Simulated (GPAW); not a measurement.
**σyy against uniaxial strain in antifluorite Mg2Sn (space group 225): C12 (GPAW, LDA)**

```xyz
3
Lattice="0.0000 3.3298 3.3298 3.2799 0.0000 3.3298 3.2799 3.3298 0.0000" Properties=species:S:1:pos:R:3 pbc="T T T"
Mg     1.6399     1.6649     1.6649
Mg     4.9198     4.9947     4.9947
Sn     0.0000     0.0000     0.0000
```

Method: LDA (Perdew-Wang 92), GPAW PAW datasets LDA (gpaw-data 1.0.1) (plane waves; GPAW 25.7.0). Settings: mode = pw; ecut = 780 eV; xc = LDA; kpts = 10 10 10; mesh shift (steps) = 0 0 0; occupations.name = fermi-dirac; occupations.width = 0.01 eV; nbands = -8; convergence.density = 1e-06 e/electron; convergence.energy = 1e-06 eV/electron; convergence.bands = -6; symmetry.symmorphic = false; symmetry.tolerance = 0.0005; maxiter = 150. The cell above is the first row's. The rows stretch one cube axis (x) by the strain ε and hold the other two. Stress is positive in tension. In all rows fractional positions and the k mesh are held.

```csv
ε (%),σyy (GPa)
-1.5,?
-1.0,-0.284
-0.5,-0.130
0.0,0.012
0.5,0.149
1.0,0.287
1.5,0.431
2.0,0.562
```

Problem. Using a parabola, estimate the missing σyy at ε = -1.5 from the other rows, showing the fit.

Solution. Least squares gives σyy = 0.0099 + 0.28598·ε - 0.00490·ε². Residuals (row less fit): -0.0030, 0.0043, 0.0021, -0.0027, -0.0040, 0.0032, -0.0003; standard error 0.0040 (degrees of freedom: 4). The slope at ε = 0, 0.28598 GPa per cent, gives C12 ≈ 100 × 0.28598 = 29 GPa, for the static lattice. At the withheld row, σyy = 0.0099 + 0.28598 × (-1.5) - 0.00490 × (-1.5)² = -0.4301 GPa. The calculation gives -0.461 GPa, 0.0309 GPa below the prediction (3.0 % of the range of σyy in the table). The row lies outside the fitted rows, so this is an extrapolation. From the scatter of the fitted rows alone, a prediction at this place has a standard error of 0.0075 GPa, so the miss is 4.1 times that.

Carrying the step between the two nearest rows on in a straight line would have given -0.438, off by 0.023; series whose last step already gives the withheld value aren't shown. The reference cell has the volume at which an earlier scan in this program and functional put its minimum by a fit. The runs keep the symmetry of the cell, so they don't test it for distortions. The unstrained cell stands at a pressure of -0.01 GPa, and the constants belong to that pressure. By symmetry this strain leaves no force on the atoms; the largest in the rows is 0.000 eV/Å. These runs have partly filled states at the Fermi level, so the stresses and their slope are sensitive to mesh and smearing. Cutoffs and mesh are single choices, not tested for convergence of this quantity. The scatter of the rows blurs the last digit of σyy. Strain series were run only where this level's volume lies within 10 % of a first guess from the measured size.

Terms beyond the fitted order, or numerical noise in single rows (such as from partly filled states on a finite k mesh), can give a miss of this size; the table doesn't tell which.
